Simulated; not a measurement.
Ni vacancy + Ni vacancy + Ni on the Al site in NiAl (Pm-3m). Method: PBE, PAW (plane waves to 420 eV).

The input as run:

Input:
```yaml
crystal:
  lattice:
    - [8.67836832, 0.0, 0.0]
    - [0.0, 8.67836832, 0.0]
    - [0.0, 0.0, 8.67836832]
  atoms:
    - { symbol: Ni, position: [0.1666666667, 0.1666666667, 0.1666666667] }
    - { symbol: Al, position: [0.1666666667, 0.1666666667, 0.5] }
    - { symbol: Al, position: [0.1666666667, 0.1666666667, 0.8333333333] }
    - { symbol: Ni, position: [0.0, 0.0, 0.6666666667] }
    - { symbol: Al, position: [0.1666666667, 0.5, 0.1666666667] }
    - { symbol: Ni, position: [0.0, 0.3333333333, 0.0] }
    - { symbol: Al, position: [0.1666666667, 0.5, 0.5] }
    - { symbol: Ni, position: [0.0, 0.3333333333, 0.3333333333] }
    - { symbol: Al, position: [0.1666666667, 0.5, 0.8333333333] }
    - { symbol: Ni, position: [0.0, 0.3333333333, 0.6666666667] }
    - { symbol: Al, position: [0.1666666667, 0.8333333333, 0.1666666667] }
    - { symbol: Ni, position: [0.0, 0.6666666667, 0.0] }
    - { symbol: Al, position: [0.1666666667, 0.8333333333, 0.5] }
    - { symbol: Ni, position: [0.0, 0.6666666667, 0.3333333333] }
    - { symbol: Al, position: [0.1666666667, 0.8333333333, 0.8333333333] }
    - { symbol: Ni, position: [0.0, 0.6666666667, 0.6666666667] }
    - { symbol: Al, position: [0.5, 0.1666666667, 0.1666666667] }
    - { symbol: Ni, position: [0.3333333333, 0.0, 0.0] }
    - { symbol: Al, position: [0.5, 0.1666666667, 0.5] }
    - { symbol: Ni, position: [0.3333333333, 0.0, 0.3333333333] }
    - { symbol: Al, position: [0.5, 0.1666666667, 0.8333333333] }
    - { symbol: Ni, position: [0.3333333333, 0.0, 0.6666666667] }
    - { symbol: Al, position: [0.5, 0.5, 0.1666666667] }
    - { symbol: Ni, position: [0.3333333333, 0.3333333333, 0.0] }
    - { symbol: Al, position: [0.5, 0.5, 0.5] }
    - { symbol: Ni, position: [0.3333333333, 0.3333333333, 0.3333333333] }
    - { symbol: Al, position: [0.5, 0.5, 0.8333333333] }
    - { symbol: Ni, position: [0.3333333333, 0.3333333333, 0.6666666667] }
    - { symbol: Al, position: [0.5, 0.8333333333, 0.1666666667] }
    - { symbol: Ni, position: [0.3333333333, 0.6666666667, 0.0] }
    - { symbol: Al, position: [0.5, 0.8333333333, 0.5] }
    - { symbol: Ni, position: [0.3333333333, 0.6666666667, 0.3333333333] }
    - { symbol: Al, position: [0.5, 0.8333333333, 0.8333333333] }
    - { symbol: Ni, position: [0.3333333333, 0.6666666667, 0.6666666667] }
    - { symbol: Al, position: [0.8333333333, 0.1666666667, 0.1666666667] }
    - { symbol: Ni, position: [0.6666666667, 0.0, 0.0] }
    - { symbol: Al, position: [0.8333333333, 0.1666666667, 0.5] }
    - { symbol: Ni, position: [0.6666666667, 0.0, 0.3333333333] }
    - { symbol: Al, position: [0.8333333333, 0.1666666667, 0.8333333333] }
    - { symbol: Ni, position: [0.6666666667, 0.0, 0.6666666667] }
    - { symbol: Al, position: [0.8333333333, 0.5, 0.1666666667] }
    - { symbol: Ni, position: [0.6666666667, 0.3333333333, 0.0] }
    - { symbol: Al, position: [0.8333333333, 0.5, 0.5] }
    - { symbol: Ni, position: [0.6666666667, 0.3333333333, 0.3333333333] }
    - { symbol: Al, position: [0.8333333333, 0.5, 0.8333333333] }
    - { symbol: Ni, position: [0.6666666667, 0.3333333333, 0.6666666667] }
    - { symbol: Al, position: [0.8333333333, 0.8333333333, 0.1666666667] }
    - { symbol: Ni, position: [0.6666666667, 0.6666666667, 0.0] }
    - { symbol: Al, position: [0.8333333333, 0.8333333333, 0.5] }
    - { symbol: Ni, position: [0.6666666667, 0.6666666667, 0.3333333333] }
    - { symbol: Al, position: [0.8333333333, 0.8333333333, 0.8333333333] }
    - { symbol: Ni, position: [0.6666666667, 0.6666666667, 0.6666666667] }
  host:
    repeats: [3, 3, 3]
    atoms:
      - { symbol: Al, position: [0.5, 0.5, 0.5] }
      - { symbol: Ni, position: [0.0, 0.0, 0.0] }
basis:
  ecutwfc: 420
  ecutrho_ratio: 4
  xc_grid: 2
kpoints:
  mp_grid: { grid: [4, 4, 4], shift: [0.5, 0.5, 0.5] }
hamiltonian:
  xc: pbe
  dispersion: none
  pseudopotentials: { paw: { folder: ./paw }, kind: paw }
scf:
  n_extra_bands: 64
  occupations: { method: fermi_dirac, width: 0.05 }
relax:
  f_tol: 0.02
  max_steps: 90
checkpoint:
  write: qp0m0.run
  write_every: 1000
output:
  forces: true
```

Program output, shortened and rounded:

```
Relaxation: its limit of steps is 90 (relax.max_steps)
WARN dft: RAYON_NUM_THREADS=4 ignored (pool sized by the plan → 4); use --threads N
Pseudopotentials: kind: paw
Pseudopotential: Ni, paw, valence charge 18
Pseudopotential: Al, paw, valence charge 3
Functional definition: PBE
Crystal: 52 atoms, lattice volume = 653.603 Å³
Basis set: ecut = 420 eV, 12893 PW (Γ), exchange–correlation on 120×120×120 points (8 copies of the dense FFT grid, shifted against one another)
Bands: 337, of which v1, the nominal top of the filled ones, is band 273 counted from 1 (272 counted from 0)
Symmetry: 4 space group operations
Space group: Amm2 (ITA 38), of the structure as read, at distance tolerance 8.7e-5 Å
k-points: 12 of 64 (time reversal used)
Initial density: superposition of atomic densities (chi_scale 0.1, normalization cell, long waves kept (reshape's long-wave potential 0.05 eV rms))
Initial wavefunctions: pseudopotential atomic-orbital guess
Eigensolver: davidson
Functional: x = pbe(κ = 0.804, μ = 0.219515), c = pbe(β = 0.066725)
SCF iter   1: F=—  HF=-165852.590746 eV  |F-HF|=—  |Δ(HF+E_count)|=         —  Δρ=1.04e-1  dr2=7.10e1  ethr=3.10e-3  ⟨swp⟩=5.2  Hψ=14753  notcnv=0  defer=227
all-band conjugate gradients solve this SCF's bands
preconditioner: auto → Kerker (q_TF=auto, 2.648 Å⁻¹)
SCF iter   2: F=—  HF=-165844.456589 eV  |F-HF|=—  |Δ(HF+E_count)|=    8.13e0  Δρ=3.30e-2  dr2=1.51e1  ethr=3.10e-3  ⟨swp⟩=2.0  Hψ=6187  notcnv=0  defer=580
SCF iter   3: F=—  HF=-165840.761865 eV  |F-HF|=—  |Δ(HF+E_count)|=    3.69e0  Δρ=1.88e-2  dr2=4.73e0  ethr=2.77e-3  ⟨swp⟩=2.1  Hψ=3753  notcnv=0  defer=580
SCF iter   4: F=—  HF=-165839.687821 eV  |F-HF|=—  |Δ(HF+E_count)|=    1.07e0  Δρ=8.85e-3  dr2=4.26e-1  ethr=8.67e-4  ⟨swp⟩=2.4  Hψ=4996  notcnv=0  defer=564
SCF iter   5: F=—  HF=-165839.641327 eV  |F-HF|=—  |Δ(HF+E_count)|=   4.65e-2  Δρ=3.75e-3  dr2=1.13e-1  ethr=7.79e-5  ⟨swp⟩=2.0  Hψ=5332  notcnv=0  defer=564
SCF iter   6: F=—  HF=-165839.635426 eV  |F-HF|=—  |Δ(HF+E_count)|=   5.90e-3  Δρ=1.11e-3  dr2=1.57e-2  ethr=2.06e-5  ⟨swp⟩=1.2  Hψ=3485  notcnv=0  defer=564
SCF iter   7: F=—  HF=-165839.634295 eV  |F-HF|=—  |Δ(HF+E_count)|=   1.13e-3  Δρ=6.23e-4  dr2=3.64e-3  ethr=2.88e-6  ⟨swp⟩=2.1  Hψ=5404  notcnv=0  defer=564
SCF iter   8: F=—  HF=-165839.633736 eV  |F-HF|=—  |Δ(HF+E_count)|=   5.58e-4  Δρ=2.05e-4  dr2=4.45e-4  ethr=6.66e-7  ⟨swp⟩=2.2  Hψ=6876  notcnv=0  defer=564
SCF iter   9: F=—  HF=-165839.633706 eV  |F-HF|=—  |Δ(HF+E_count)|=   3.06e-5  Δρ=9.81e-5  dr2=5.00e-5  ethr=8.15e-8  ⟨swp⟩=2.0  Hψ=5534  notcnv=0  defer=564
SCF iter  10: F=-165839.633694 eV  HF=-165839.633701 eV  |F-HF|=7.01e-6  |Δ(HF+E_count)|=   4.41e-6  Δρ=3.53e-5  dr2=9.52e-6  ethr=1.83e-9  ⟨swp⟩=4.1  Hψ=13705  notcnv=0
SCF 1 converged in 10 iterations: F = -165839.633694 eV  dr2 = 9.52e-6
relax step   1: F+E_penalty+E_count = -165839.63369409 eV  Δ(F+E_penalty+E_count) = +0.000e0 eV  max|allowed force component| = 7.464e-1 eV/Å  Δτ_max = 0.0000 Å  (10 SCF iters, dr2 threshold 1.00e-5 eV, accepted)
relax step   2: F+E_penalty+E_count = -165839.93920424 eV  Δ(F+E_penalty+E_count) = -3.055e-1 eV  max|allowed force component| = 4.972e-1 eV/Å  Δτ_max = 0.0716 Å  (6 SCF iters, dr2 threshold 3.48e-5 eV, accepted)
relax step   3: F+E_penalty+E_count = -165840.15869242 eV  Δ(F+E_penalty+E_count) = -2.195e-1 eV  max|allowed force component| = 6.290e-2 eV/Å  Δτ_max = 0.1459 Å  (8 SCF iters, dr2 threshold 1.54e-5 eV, accepted)
relax step   4: F+E_penalty+E_count = -165840.16706725 eV  Δ(F+E_penalty+E_count) = -8.375e-3 eV  max|allowed force component| = 2.297e-2 eV/Å  Δτ_max = 0.0276 Å  (8 SCF iters, accepted)
relax step   5: F+E_penalty+E_count = -165840.16772793 eV  Δ(F+E_penalty+E_count) = -6.607e-4 eV  max|allowed force component| = 1.902e-3 eV/Å  Δτ_max = 0.0055 Å  (6 SCF iters, accepted)
the relaxation is at rest under the 4 symmetry operations that the run kept from its start: a minimum is not shown …
SCF converged after 6 iterations
Free energy (F): -165840.167728 eV
Harris-Foulkes:  -165840.167728 eV  (|F-HF|=3.53e-8)
Internal energy: -165839.952722 eV  (E = F + TS)
E sigma→0 (E₀):  -165840.060225 eV
Entropy (-TS):   -0.215006 eV (-4.135 meV/atom)
Fermi energy:    12.960076 eV
--- Per-component energies (eV) ---
  E_band       = -9215.931876
  E_kinetic    = 9527.510567
  E_local      = -102520.649324  (includes V_loc(G=0)·N_el)
  E_nonlocal   = -2817.299483
  E_hartree    = 53461.829221
  E_xc         = -3947.032431
  E_vxc        = -4588.154350  (∫ρ·V_xc dr)
  E_paw        = -55320.123777  (= ΣΔE_a)
  E_vpaw       = -15741.069563  (= ΣTr[D̂ρ^β])
  E_aug_tail   = 0.023975  (compensation charges beyond the density's cutoff)
  E_ewald      = -64224.211470
  E_smearing   = -0.215006  (= −TS)
  E_closure    = 0.000000  (closes the sum)
  Σ components = -165840.167728   (vs F -165840.167728, Δ=0.00e0)
  [band-id]    e_kinetic+e_local+e_nonlocal+2·e_hartree+e_vxc+e_vpaw+e_augmentation_tail = -9215.979736   (vs E_band -9215.931876, Δ=-4.79e-2)
--- Forces (eV/Å), atoms counted from 1 ---
  atom   1  Ni     0.00002615     0.00002615     0.00000000
  atom   2  Al     0.00007683     0.00007683     0.00036574
  atom   3  Al     0.00007683     0.00007683    -0.00036574
  atom   4  Ni     0.00188122     0.00188122     0.00000000
  atom   5  Al     0.00001842     0.00104501     0.00000000
  atom   6  Ni    -0.00066043     0.00023116    -0.00003166
  atom   7  Al     0.00013809     0.00017676    -0.00067902
  atom   8  Ni    -0.00066043     0.00023116     0.00003166
  atom   9  Al     0.00013809     0.00017676     0.00067902
  atom  10  Ni     0.00035227     0.00022129     0.00000000
  atom  11  Al    -0.00076108     0.00102543     0.00000000
  atom  12  Ni     0.00115448    -0.00012458    -0.00024450
  atom  13  Al    -0.00071238    -0.00040568    -0.00113385
  atom  14  Ni     0.00115448    -0.00012458     0.00024450
  atom  15  Al    -0.00071238    -0.00040568     0.00113385
  atom  16  Ni    -0.00098461     0.00156825     0.00000000
  atom  17  Al     0.00104501     0.00001842     0.00000000
  atom  18  Ni     0.00023116    -0.00066043    -0.00003166
  atom  19  Al     0.00017676     0.00013809    -0.00067902
  atom  20  Ni     0.00023116    -0.00066043     0.00003166
  atom  21  Al     0.00017676     0.00013809     0.00067902
  atom  22  Ni     0.00022129     0.00035227     0.00000000
  atom  23  Al    -0.00072148    -0.00072148     0.00000000
  atom  24  Ni    -0.00086311    -0.00086311    -0.00004935
  atom  25  Al    -0.00086139    -0.00086139    -0.00000273
  atom  26  Ni    -0.00086311    -0.00086311     0.00004935
  atom  27  Al    -0.00086139    -0.00086139     0.00000273
  atom  28  Ni     0.00018084     0.00018084     0.00000000
  atom  29  Al    -0.00190132     0.00055344     0.00000000
  atom  30  Ni     0.00041232    -0.00153417     0.00004745
  atom  31  Al     0.00019510    -0.00026204    -0.00067702
  atom  32  Ni     0.00041232    -0.00153417    -0.00004745
  atom  33  Al     0.00019510    -0.00026204     0.00067702
  atom  34  Ni     0.00122235    -0.00006202     0.00000000
  atom  35  Al     0.00102543    -0.00076108     0.00000000
  atom  36  Ni    -0.00012458     0.00115448    -0.00024450
  atom  37  Al    -0.00040568    -0.00071238    -0.00113385
  atom  38  Ni    -0.00012458     0.00115448     0.00024450
  atom  39  Al    -0.00040568    -0.00071238     0.00113385
  atom  40  Ni     0.00156825    -0.00098461     0.00000000
  atom  41  Al     0.00055344    -0.00190132     0.00000000
  atom  42  Ni    -0.00153417     0.00041232     0.00004745
  atom  43  Al    -0.00026204     0.00019510    -0.00067702
  atom  44  Ni    -0.00153417     0.00041232    -0.00004745
  atom  45  Al    -0.00026204     0.00019510     0.00067702
  atom  46  Ni    -0.00006202     0.00122235     0.00000000
  atom  47  Al     0.00065673     0.00065673     0.00000000
  atom  48  Ni     0.00041555     0.00041555     0.00055788
  atom  49  Al    -0.00008534    -0.00008534     0.00131399
  atom  50  Ni     0.00041555     0.00041555    -0.00055788
  atom  51  Al    -0.00008534    -0.00008534    -0.00131399
  atom  52  Ni     0.00111714     0.00111714     0.00000000
  max |Σ_I F_I| component: 2.04e-5 eV/Å
--- Band table ---
  band table: none
--- Relaxed structure (5 steps of the walk, 5 accepted, 0 SCFs on fresh bases) ---
  F+E_penalty+E_count = -165840.16772793 eV   max|allowed force component| = 1.902e-3 eV/Å
  atoms:
    - { symbol: Ni, position: [0.156789, 0.156789, 0.166667] }
    - { symbol: Al, position: [0.158689, 0.158689, 0.478352] }
    - { symbol: Al, position: [0.158689, 0.158689, 0.854981] }
    - { symbol: Ni, position: [0.002570, 0.002570, 0.666667] }
    - { symbol: Al, position: [0.168247, 0.493371, 0.166667] }
    - { symbol: Ni, position: [-0.002679, 0.341624, -0.000636] }
    - { symbol: Al, position: [0.166146, 0.500103, 0.501330] }
    - { symbol: Ni, position: [-0.002679, 0.341624, 0.333970] }
    - { symbol: Al, position: [0.166146, 0.500103, 0.832004] }
    - { symbol: Ni, position: [0.003866, 0.324918, 0.666667] }
    - { symbol: Al, position: [0.155273, 0.858181, 0.166667] }
    - { symbol: Ni, position: [0.002372, 0.664880, 0.004083] }
    - { symbol: Al, position: [0.163993, 0.836377, 0.495518] }
    - { symbol: Ni, position: [0.002372, 0.664880, 0.329250] }
    - { symbol: Al, position: [0.163993, 0.836377, 0.837816] }
    - { symbol: Ni, position: [-0.000819, 0.672823, 0.666667] }
    - { symbol: Al, position: [0.493371, 0.168247, 0.166667] }
    - { symbol: Ni, position: [0.341624, -0.002679, -0.000636] }
    - { symbol: Al, position: [0.500103, 0.166146, 0.501330] }
    - { symbol: Ni, position: [0.341624, -0.002679, 0.333970] }
    - { symbol: Al, position: [0.500103, 0.166146, 0.832004] }
    - { symbol: Ni, position: [0.324918, 0.003866, 0.666667] }
    - { symbol: Al, position: [0.500144, 0.500144, 0.166667] }
    - { symbol: Ni, position: [0.333403, 0.333403, -0.001054] }
    - { symbol: Al, position: [0.498493, 0.498493, 0.499780] }
    - { symbol: Ni, position: [0.333403, 0.333403, 0.334387] }
    - { symbol: Al, position: [0.498493, 0.498493, 0.833554] }
    - { symbol: Ni, position: [0.326264, 0.326264, 0.666667] }
    - { symbol: Al, position: [0.500585, 0.830594, 0.166667] }
    - { symbol: Ni, position: [0.328874, 0.669606, 0.002614] }
    - { symbol: Al, position: [0.499841, 0.834454, 0.501460] }
    - { symbol: Ni, position: [0.328874, 0.669606, 0.330720] }
    - { symbol: Al, position: [0.499841, 0.834454, 0.831873] }
    - { symbol: Ni, position: [0.331571, 0.668050, 0.666667] }
    - { symbol: Al, position: [0.858181, 0.155273, 0.166667] }
    - { symbol: Ni, position: [0.664880, 0.002372, 0.004083] }
    - { symbol: Al, position: [0.836377, 0.163993, 0.495518] }
    - { symbol: Ni, position: [0.664880, 0.002372, 0.329250] }
    - { symbol: Al, position: [0.836377, 0.163993, 0.837816] }
    - { symbol: Ni, position: [0.672823, -0.000819, 0.666667] }
    - { symbol: Al, position: [0.830594, 0.500585, 0.166667] }
    - { symbol: Ni, position: [0.669606, 0.328874, 0.002614] }
    - { symbol: Al, position: [0.834454, 0.499841, 0.501460] }
    - { symbol: Ni, position: [0.669606, 0.328874, 0.330720] }
    - { symbol: Al, position: [0.834454, 0.499841, 0.831873] }
    - { symbol: Ni, position: [0.668050, 0.331571, 0.666667] }
    - { symbol: Al, position: [0.834551, 0.834551, 0.166667] }
    - { symbol: Ni, position: [0.667542, 0.667542, -0.002397] }
    - { symbol: Al, position: [0.838561, 0.838561, 0.493705] }
    - { symbol: Ni, position: [0.667542, 0.667542, 0.335730] }
    - { symbol: Al, position: [0.838561, 0.838561, 0.839628] }
    - { symbol: Ni, position: [0.668466, 0.668466, 0.666667] }
```
